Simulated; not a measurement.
A structure of AgGa(Se,S)2 alloy cell AgGaSSe (chalcopyrite start) off equilibrium:

```yaml
crystal:
  lattice:
    - [5.91125, 0.00000, 0.00000]
    - [0.00000, 5.91079, -0.00041]
    - [0.00000, -0.00076, 10.93987]
  atoms:
    - { symbol: Ag, position: [0.00939, 0.99165, 0.99017] }
    - { symbol: Ag, position: [0.49173, 0.50771, 0.50771] }
    - { symbol: Ag, position: [0.00939, 0.50835, 0.25983] }
    - { symbol: Ag, position: [0.49173, 0.99229, 0.74229] }
    - { symbol: Ga, position: [0.01054, 0.99313, 0.51028] }
    - { symbol: Ga, position: [0.48950, 0.50742, 0.98896] }
    - { symbol: Ga, position: [0.48950, 0.99258, 0.26103] }
    - { symbol: Ga, position: [0.01054, 0.50687, 0.73972] }
    - { symbol: S, position: [0.21740, 0.25000, 0.62500] }
    - { symbol: Se, position: [0.71990, 0.75000, 0.12500] }
    - { symbol: Se, position: [0.74948, 0.27747, 0.86443] }
    - { symbol: S, position: [0.24944, 0.78457, 0.38468] }
    - { symbol: Se, position: [0.27361, 0.25000, 0.12500] }
    - { symbol: S, position: [0.78890, 0.75000, 0.62500] }
    - { symbol: Se, position: [0.74948, 0.22253, 0.38557] }
    - { symbol: S, position: [0.24944, 0.71543, 0.86532] }
```

Level of theory: PBE (plane waves to 420 eV, PAW). Scalar-relativistic, without spin–orbit coupling. Its k-point mesh 4×4×2, Fermi–Dirac width 0.01 eV.

Question: What forces act on the atoms (eV/Å, in the order given), and what is the pressure?

Answer: 
```
atom      Fx      Fy      Fz
----  ------  ------  ------
Ag1   -0.035  -0.021   0.025
Ag2   -0.006   0.063   0.026
Ag3   -0.035   0.021  -0.025
Ag4   -0.006  -0.063  -0.026
Ga5   -0.278   0.198  -0.200
Ga6    0.271  -0.213   0.303
Ga7    0.271   0.213  -0.303
Ga8   -0.278  -0.198   0.200
S9     0.095   0.000   0.000
Se10  -0.194   0.000   0.000
Se11   0.071   0.192   0.085
S12   -0.057  -0.062   0.026
Se13  -0.012   0.000   0.000
S14    0.177   0.000   0.000
Se15   0.071  -0.192  -0.085
S16   -0.057   0.062  -0.026
```

Pressure: -0.05 GPa.
